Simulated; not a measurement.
# Short convergence ladders for TiC (I4mm, 2 atoms in the cell)

```
CELL_PARAMETERS angstrom
      0.00000     2.15850     2.15850
      2.15850     0.00000     2.15850
      2.15850     2.15850     0.00000
ATOMIC_POSITIONS crystal
  Ti 0.01158 0.01158 0.98842
  C  0.50000 0.50000 0.50000
```

Base method: PBE (plane waves, PAW).

Base settings: basis.ecutwfc = 420 eV; kpoints.mp_grid.grid = 13 13 13; hamiltonian.xc = pbe; hamiltonian.pseudopotentials = {kind: paw} (the program's default PAW files); scf.occupations.method = fermi_dirac; scf.occupations.width = 0.1 eV.

The count of work is k-points × plane waves × bands × iterations; it is no time. 

**The width of Fermi-Dirac smearing**

In this ladder: kpoints.mp_grid.grid = 21 21 21.

Narrow widths need finer meshes than wide ones, so the last steps can hold mesh noise.

Only quantities that move along the ladder and can be compared are tabulated; pressure and forces are left out, as mesh noise rules them at narrow widths.

| scf.occupations.width | free energy less the last step's (meV/atom) | energy extrapolated to zero width less the last step's (meV/atom) |
|---|---|---|
| 1 eV | -595.27 | 165.63 |
| 0.5 eV | -93.84 | 29.02 |
| 0.3 eV | -24.54 | 5.00 |
| 0.2 eV | -8.20 | 1.16 |
| 0.1 eV | 0.00 | 0.00 |

Widest scf.occupations.width that holds the free energy within 5 meV/atom: not settled: the last two steps still differ by 8.2 meV/atom, over half the tolerance, so the ladder does not show it.

Widest scf.occupations.width that holds the energy extrapolated to zero width within 2 meV/atom: not settled: the last two steps still differ by 1.2 meV/atom, over half the tolerance, so the ladder does not show it.

**The width of Methfessel-Paxton smearing**

In this ladder: kpoints.mp_grid.grid = 21 21 21; scf.occupations.method = methfessel_paxton.

Narrow widths need finer meshes than wide ones, so the last steps can hold mesh noise.

Only quantities that move along the ladder and can be compared are tabulated; pressure and forces are left out, as mesh noise rules them at narrow widths.

| scf.occupations.width | free energy less the last step's (meV/atom) |
|---|---|
| 1 eV | 10.32 |
| 0.5 eV | 1.00 |
| 0.3 eV | 0.20 |
| 0.2 eV | 0.07 |
| 0.1 eV | 0.01 |
| 0.05 eV | 0.00 |

Widest scf.occupations.width that holds the free energy within 2 meV/atom of the last step, with all finer ones: 0.5 eV; the step before is off by 10 meV/atom.

**The mesh under tetrahedron occupations**

In this ladder: scf.occupations.method = tetrahedron; scf.occupations.width = default.

Only quantities that move along the ladder and can be compared are tabulated.

| kpoints.mp_grid.grid | free energy less the last step's (meV/atom) | pressure (GPa) | largest difference of a force vector from the last step's (eV/Å) | count of work / last |
|---|---|---|---|---|
| 6 6 6 | 10.17 | 3.19 | 0.158 | 0.014 |
| 7 7 7 | 5.40 | 3.12 | 0.111 | 0.018 |
| 8 8 8 | 3.33 | 3.11 | 0.087 | 0.027 |
| 10 10 10 | 1.17 | 3.12 | 0.057 | 0.047 |
| 13 13 13 | 0.02 | 3.11 | 0.026 | 0.090 |
| 16 16 16 | 0.17 | 3.12 | 0.014 | 0.16 |
| 20 20 20 | 0.05 | 3.12 | 0.007 | 0.29 |
| 25 25 25 | -0.01 | 3.12 | 0.003 | 0.54 |
| 31 31 31 | 0.00 | 3.12 | 0.000 | 1.0 |

Coarsest kpoints.mp_grid.grid that holds the forces within 0.02 eV/Å of the last step, with all finer ones: 16 16 16, at 0.16 of the last step's count of work; the step before is off by 0.026 eV/Å.

Coarsest kpoints.mp_grid.grid that holds the free energy within 0.5 meV/atom of the last step, with all finer ones: 13 13 13, at 0.090 of the last step's count of work; the step before is off by 1.2 meV/atom.

Coarsest kpoints.mp_grid.grid that holds the pressure within 0.05 GPa of the last step, with all finer ones: 7 7 7, at 0.018 of the last step's count of work; the step before is off by 0.07 GPa.

On the base run: the starting cell has typed, rounded lattice constants, without a prior relaxation at this level. Its lattice was rescaled by up to half a per cent. One atom was moved a little off its site on purpose. Spin polarisation is off. In the base run, with a pressure of about 3 GPa the cell is away from its equilibrium volume at this level. The program's pressure includes its estimate of the finite-basis (Pulay) stress.

Left out of this page: 4 runs of the series outside the window shown, repeating another row's setting, or not comparable.

Keys are those of the program.
